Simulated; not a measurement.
The reference is Ge in the diamond structure (space group Fd-3m, No. 227).

```xyz
2
Lattice="0.0000 2.8372 2.8372 2.8372 0.0000 2.8372 2.8372 2.8372 0.0000" Properties=species:S:1:pos:R:3 pbc="T T T"
Ge     0.0000     0.0000     0.0000
Ge     1.4186     1.4186     1.4186
```

Cartesian axes are those of the cell as printed.

Method: r2SCAN, PAW, 500 eV (no SOC).

Before the change:

```
Item                                 Value
---------------------  -------------------
Band gap                           0.36 eV
Valence-band top at Γ  0.00, 0.00, 0.00 eV
Pressure                          0.01 GPa
```

Modification: uniaxial strain ε_zz = −1.50 %, all other strain components held at zero; the atoms relax in the strained cell.

Q: How does this affect the band gap, valence-band top at Γ and pressure?

A: The band gap grows by 0.04 eV to 0.40 eV; the valence-band top at Γ (three highest levels, from the VBM) changes from 0.00, 0.00, 0.00 eV to 0.00, -0.12, -0.12 eV; the pressure (mean of the normal stresses, compression positive) increases by 1.11 GPa to 1.12 GPa.

Stability against distortions was not tested.
